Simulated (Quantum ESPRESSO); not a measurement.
A self-consistent single point of Be4AlNi (F-43m, 6 atoms in the cell) with Quantum ESPRESSO

Method of the run: LDA (PZ), PSlibrary PAW (LDA) pseudopotentials (plane waves; Quantum ESPRESSO).

This input was run:

```fortran
&CONTROL
 calculation = 'scf',
 prefix = 'Be4AlNi',
 outdir = './tmp/',
 pseudo_dir = './',
 verbosity = 'high',
 tprnfor = .true.,
 tstress = .true.,
/
&SYSTEM
 ibrav = 0,
 celldm(1) = 7.9756127070,
 nat = 6,
 ntyp = 3,
 ecutwfc = 50,
 ecutrho = 300,
 occupations = 'smearing',
 smearing = 'fermi-dirac',
 degauss = 0.0073499,
/
&ELECTRONS
 conv_thr = 1.0d-10,
 mixing_beta = 0.7,
/
ATOMIC_SPECIES
Be     9.0122  Be.pz-n-kjpaw_psl.1.0.0.UPF
Al    26.9815  Al.pz-n-kjpaw_psl.1.0.0.UPF
Ni    58.6934  Ni.pz-n-kjpaw_psl.1.0.0.UPF
CELL_PARAMETERS {alat}
   0.0000000000     0.7071067812     0.7071067812
   0.7071067812     0.0000000000     0.7071067812
   0.7071067812     0.7071067812     0.0000000000
ATOMIC_POSITIONS {crystal}
Be    0.3736200000    0.3736200000    0.3736200000
Be    0.8791400000    0.3736200000    0.3736200000
Be    0.3736200000    0.3736200000    0.8791400000
Be    0.3736200000    0.8791400000    0.3736200000
Al    0.7500000000    0.7500000000    0.7500000000
Ni    0.0000000000    0.0000000000    0.0000000000
K_POINTS {automatic}
5 5 5  0 0 0
```

Log, with long lists cut:

```
     file Be.pz-n-kjpaw_psl.1.0.0.UPF: wavefunction(s)  2S 2P renormalized
     file Al.pz-n-kjpaw_psl.1.0.0.UPF: wavefunction(s)  3S 3P renormalized
     file Ni.pz-n-kjpaw_psl.1.0.0.UPF: wavefunction(s)  4S 3D renormalized
     Message from routine setup:
     using ibrav=0 with symmetry is DISCOURAGED, use correct ibrav instead
     G-vector sticks info
     --------------------
     sticks:   dense  smooth     PW     G-vecs:    dense   smooth      PW
     Sum        1303     871    253                31283    17153    2741

     bravais-lattice index     =            0
     lattice parameter (alat)  =       7.9756  a.u.
     unit-cell volume          =     358.7378 (a.u.)^3
     number of atoms/cell      =            6
     number of atomic types    =            3
     number of electrons       =        21.00
     number of Kohn-Sham states=           15
     kinetic-energy cutoff     =      50.0000  Ry
     charge density cutoff     =     300.0000  Ry
     scf convergence threshold =      1.0E-10
     mixing beta               =       0.7000
     number of iterations used =            8  plain     mixing
     Exchange-correlation= SLA  PZ   NOGX NOGC
                           (   1   1   0   0   0   0   0)

     crystal axes: (cart. coord. in units of alat)
               a(1) = (   0.000000   0.707107   0.707107 )
               a(2) = (   0.707107   0.000000   0.707107 )
               a(3) = (   0.707107   0.707107   0.000000 )

     reciprocal axes: (cart. coord. in units 2 pi/alat)
               b(1) = ( -0.707107  0.707107  0.707107 )
               b(2) = (  0.707107 -0.707107  0.707107 )
               b(3) = (  0.707107  0.707107 -0.707107 )

     ./Be.pz-n-kjpaw_psl.1.0.0.UPF
     Pseudo is Projector augmented-wave + core cor, Zval =  2.0
     Shape of augmentation charge: PSQ
     Using radial grid of 1041 points,  4 beta functions with:
     Q(r) pseudized with 0 coefficients

   [... lines left out ...]
         6        Ni     tau(   6) = (   0.0000000   0.0000000   0.0000000  )

   Crystallographic axes

     site n.     atom                  positions (cryst. coord.)
         1        Be     tau(   1) = (  0.3736200  0.3736200  0.3736200  )
         2        Be     tau(   2) = (  0.8791400  0.3736200  0.3736200  )
         3        Be     tau(   3) = (  0.3736200  0.3736200  0.8791400  )
         4        Be     tau(   4) = (  0.3736200  0.8791400  0.3736200  )
         5        Al     tau(   5) = (  0.7500000  0.7500000  0.7500000  )
         6        Ni     tau(   6) = (  0.0000000  0.0000000  0.0000000  )

     number of k points=    10  Fermi-Dirac smearing, width (Ry)=  0.0073
                       cart. coord. in units 2pi/alat
        k(    1) = (   0.0000000   0.0000000   0.0000000), wk =   0.0160000
        k(    2) = (   0.1414214   0.1414214  -0.1414214), wk =   0.1280000
        k(    3) = (   0.2828427   0.2828427  -0.2828427), wk =   0.1280000
   [... 7 lines left out ...]

     Dense  grid:    31283 G-vectors     FFT dimensions: (  45,  45,  45)

     Smooth grid:    17153 G-vectors     FFT dimensions: (  36,  36,  36)

     Initial potential from superposition of free atoms

     starting charge      20.9971, renormalised to      21.0000
     Self-consistent Calculation

     iteration #  1     ecut=    50.00 Ry     beta= 0.70
     Davidson diagonalization with overlap

---- Real-time Memory Report at c_bands before calling an iterative solver
           150 MiB given to the printing process from OS
            37 MiB allocation reported by mallinfo(arena+hblkhd)
------------------
     ethr =  1.00E-02,  avg # of iterations =  3.2

     Threshold (ethr) on eigenvalues was too large:
     Diagonalizing with lowered threshold

     Davidson diagonalization with overlap

---- Real-time Memory Report at c_bands before calling an iterative solver
           178 MiB given to the printing process from OS
            62 MiB allocation reported by mallinfo(arena+hblkhd)
------------------
     ethr =  6.30E-04,  avg # of iterations =  3.7

     total energy              =    -244.30742929 Ry
     estimated scf accuracy    <       0.12882999 Ry

     iteration #  2     ecut=    50.00 Ry     beta= 0.70
     Davidson diagonalization with overlap

   [... lines left out ...]
------------------
     ethr =  7.14E-05,  avg # of iterations =  7.5

     total energy              =    -244.33818283 Ry
     estimated scf accuracy    <       0.14233185 Ry

   [... 8 blocks of this kind left out ...]

     iteration # 12     ecut=    50.00 Ry     beta= 0.70
     Davidson diagonalization with overlap

---- Real-time Memory Report at c_bands before calling an iterative solver
           185 MiB given to the printing process from OS
            68 MiB allocation reported by mallinfo(arena+hblkhd)
------------------
     ethr =  1.52E-12,  avg # of iterations =  9.9

     total energy              =    -244.35381940 Ry
     estimated scf accuracy    <          9.1E-10 Ry

     iteration # 13     ecut=    50.00 Ry     beta= 0.70
     Davidson diagonalization with overlap

---- Real-time Memory Report at c_bands before calling an iterative solver
           185 MiB given to the printing process from OS
            68 MiB allocation reported by mallinfo(arena+hblkhd)
------------------
     ethr =  1.52E-12,  avg # of iterations =  3.3
     End of self-consistent calculation

          k = 0.0000 0.0000 0.0000 (  2109 PWs)   bands (ev):

    -1.5058   5.7547   5.7547   5.7547   5.9984   6.6543   6.6543   8.7715
     8.7715   8.7715  11.9376  11.9376  11.9376  12.2168  12.5955

     occupation numbers
     1.0000   1.0000   1.0000   1.0000   1.0000   1.0000   1.0000   1.0000
     1.0000   1.0000   0.0000   0.0000   0.0000   0.0000   0.0000

          k = 0.1414 0.1414-0.1414 (  2127 PWs)   bands (ev):

    -1.0874   4.4619   5.8089   5.8089   6.0844   6.6812   6.6812   7.9601
     8.6078   8.6078  11.0790  11.0790  11.8862  13.2959  13.2959

     occupation numbers
     1.0000   1.0000   1.0000   1.0000   1.0000   1.0000   1.0000   1.0000
     1.0000   1.0000   0.0000   0.0000   0.0000   0.0000   0.0000

   [... 8 blocks of this kind left out ...]

     the Fermi energy is     9.8960 ev

!    total energy              =    -244.35381940 Ry
     estimated scf accuracy    <          4.5E-11 Ry
     smearing contrib. (-TS)   =      -0.00356508 Ry
     internal energy E=F+TS    =    -244.35025431 Ry

     The total energy is F=E-TS. E is the sum of the following terms:
     one-electron contribution =     -24.91678928 Ry
     hartree contribution      =      32.79247094 Ry
     xc contribution           =     -50.44750634 Ry
     ewald contribution        =     -72.90019695 Ry
     one-center paw contrib.   =    -128.87823269 Ry
      -> PAW hartree energy AE =      90.48266303 Ry
      -> PAW hartree energy PS =     -90.11699799 Ry
      -> PAW xc energy AE      =    -177.95456750 Ry
      -> PAW xc energy PS      =      48.71066978 Ry
      -> total E_H with PAW    =      33.15813598 Ry
      -> total E_XC with PAW   =    -179.69140407 Ry

     convergence has been achieved in  13 iterations

     Forces acting on atoms (cartesian axes, Ry/au):

     atom    1 type  1   force =     0.00062776    0.00062776    0.00062776
     atom    2 type  1   force =     0.00062776   -0.00062776   -0.00062776
     atom    3 type  1   force =    -0.00062776   -0.00062776    0.00062776
     atom    4 type  1   force =    -0.00062776    0.00062776   -0.00062776
     atom    5 type  2   force =     0.00000000    0.00000000    0.00000000
     atom    6 type  3   force =    -0.00000000   -0.00000000    0.00000000

     Total force =     0.002175     Total SCF correction =     0.000000

          total   stress  (Ry/bohr**3)                   (kbar)     P=      -42.20
  -0.00028688   0.00000000  -0.00000000          -42.20        0.00       -0.00
  -0.00000000  -0.00028688   0.00000000           -0.00      -42.20        0.00
   0.00000000   0.00000000  -0.00028688            0.00        0.00      -42.20

   JOB DONE.
```

The run converged in 13 iterations.

The starting cell comes from a database of computed structures (which also holds hypothetical and non-ambient phases and stackings), without a prior relaxation at this level. Its lattice was rescaled by up to half a per cent. Spin polarisation is off. With a pressure of about -4 GPa the cell is away from its equilibrium volume at this level.
